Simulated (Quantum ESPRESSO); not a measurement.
Checking a run of Quantum ESPRESSO on SrMg₆Sn (Amm2, 8 atoms in the cell). The aim is a self-consistent single point with DFT, LDA (PZ), plane waves, GBRV 1.5 ultrasoft (LDA) pseudopotentials.

Cell that was meant: a = 5.2040 Å, b = 6.8013 Å, c = 6.8013 Å, α = 60.82°, β = 90.00°, γ = 90.00°.

Part of the input:

```fortran
   mixing_beta = 0.3,
/
ATOMIC_SPECIES
Sr    87.6200  mg_lda_v1.4.uspp.F.UPF
Mg    24.3050  sr_lda_v1.uspp.F.UPF
Sn   118.7100  sn_lda_v1.4.uspp.F.UPF
ATOMIC_POSITIONS {angstrom}
Sr  2.6020200000    0.0000000000    7.8669828642
Mg  0.0000000000   -1.8609509028    6.7626349968
Mg  0.0000000000    1.8609509028    6.7626349968
Mg  0.0000000000    0.0000000000    3.9017006660
Mg  2.6020200000   -1.7383151610    4.9307360912
Mg  2.6020200000    1.7383151610    4.9307360912
Mg  2.6020200000    0.0000000000    1.8938381104
Sn  0.0000000000    0.0000000000    9.8742588743
K_POINTS {automatic}
4 3 3  0 0 0
CELL_PARAMETERS {angstrom}
```

Log, with long lists cut:

```
     Message from routine setup:
     using ibrav=0 with symmetry is DISCOURAGED, use correct ibrav instead
     G-vector sticks info
   [... lines left out ...]
        k(    2) = (   0.0000000  -0.2519221   0.1478726), wk =   0.2222222
        k(    3) = (   0.0000000   0.0000000   0.2957452), wk =   0.1111111
   [... 9 lines left out ...]

     Dense  grid:    67737 G-vectors     FFT dimensions: (  45,  60,  60)

     Smooth grid:    48497 G-vectors     FFT dimensions: (  40,  54,  54)

     Initial potential from superposition of free atoms

     starting charge      82.5375, renormalised to      84.0000

     negative rho (up, down):  3.786E-01 0.000E+00
     Self-consistent Calculation

     iteration #  1     ecut=    40.00 Ry     beta= 0.30

---- Real-time Memory Report at c_bands before calling an iterative solver
           284 MiB given to the printing process from OS
           131 MiB allocation reported by mallinfo(arena+hblkhd)
------------------

     Threshold (ethr) on eigenvalues was too large:
     Diagonalizing with lowered threshold

---- Real-time Memory Report at c_bands before calling an iterative solver
           360 MiB given to the printing process from OS
   [... lines left out ...]
           164 MiB allocation reported by mallinfo(arena+hblkhd)
------------------

     negative rho (up, down):  3.820E-01 0.000E+00

     total energy              =    -704.99406077 Ry
     estimated scf accuracy    <          6.1E-10 Ry

     iteration # 14     ecut=    40.00 Ry     beta= 0.30

---- Real-time Memory Report at c_bands before calling an iterative solver
           389 MiB given to the printing process from OS
           164 MiB allocation reported by mallinfo(arena+hblkhd)
------------------

     negative rho (up, down):  3.820E-01 0.000E+00
     End of self-consistent calculation

     the Fermi energy is    10.9859 ev

!    total energy              =    -704.99406077 Ry
     estimated scf accuracy    <          3.4E-11 Ry
     smearing contrib. (-TS)   =      -0.00237572 Ry
     internal energy E=F+TS    =    -704.99168505 Ry

     convergence has been achieved in  14 iterations

     negative rho (up, down):  3.820E-01 0.000E+00

     Forces acting on atoms (cartesian axes, Ry/au):

     atom    1 type  1   force =     0.00000000   -0.00000000    0.00480071
     atom    2 type  2   force =     0.00000000    0.05384358    0.02895950
     atom    3 type  2   force =     0.00000000   -0.05384358    0.02895950
     atom    4 type  2   force =     0.00000000    0.00000000   -0.00678621
   [... lines left out ...]
     Total force =     0.101033     Total SCF correction =     0.000010
   [... lines left out ...]

     negative rho (up, down):  3.820E-01 0.000E+00
          total   stress  (Ry/bohr**3)                   (kbar)     P=      124.65
   0.00093705   0.00000000   0.00000000          137.84        0.00        0.00
   0.00000000   0.00075392   0.00000000            0.00      110.91        0.00
   0.00000000   0.00000000   0.00085103            0.00        0.00      125.19

   JOB DONE.
```

Problem. Is this run sound? If not, what is wrong?

Solution. The run is not sound. The fault is potential files assigned to the wrong elements. Each file describes one element; swapped files put Mg on the Sr site and Sr on the Mg sites. Both files have 10 valence electrons, so the electron count stays at 84 and doesn't give the swap away. To fix it, match the files to the elements. The run converged in 14 iterations without an error; against the sound input the pressure goes from -2.33 to 12.46 GPa and the largest force goes from 0.119 to 1.572 eV/Å.

An input that runs soundly differs in these lines (not the only fix; some lines may just follow from the change or write a value another way):
```diff
-Sr    87.6200  mg_lda_v1.4.uspp.F.UPF
-Mg    24.3050  sr_lda_v1.uspp.F.UPF
+Sr    87.6200  sr_lda_v1.uspp.F.UPF
+Mg    24.3050  mg_lda_v1.4.uspp.F.UPF
-Sr  2.6020200000    0.0000000000    7.8669828642
-Mg  0.0000000000   -1.8609509028    6.7626349968
-Mg  0.0000000000    1.8609509028    6.7626349968
-Mg  0.0000000000    0.0000000000    3.9017006660
-Mg  2.6020200000   -1.7383151610    4.9307360912
-Mg  2.6020200000    1.7383151610    4.9307360912
-Mg  2.6020200000    0.0000000000    1.8938381104
-Sn  0.0000000000    0.0000000000    9.8742588743
+Sr    2.6020200000    0.0000000000    7.8669828642
+Mg    0.0000000000   -1.8609509028    6.7626349968
+Mg    0.0000000000    1.8609509028    6.7626349968
+Mg    0.0000000000    0.0000000000    3.9017006660
+Mg    2.6020200000   -1.7383151610    4.9307360912
+Mg    2.6020200000    1.7383151610    4.9307360912
+Mg    2.6020200000    0.0000000000    1.8938381104
+Sn    0.0000000000    0.0000000000    9.8742588743
```

With that input, the run converged in 13 iterations: free energy E − TS -13326.8648 eV; Fermi level (on the code's own zero) 5.90 eV; pressure -2.33 GPa; largest force (vector length) 0.119 eV/Å (DFT, LDA (PZ), plane waves, GBRV 1.5 ultrasoft (LDA) pseudopotentials).

On the sound input: the starting cell comes from a database of computed structures (which also holds hypothetical and non-ambient phases and stackings), without a prior relaxation at this level.
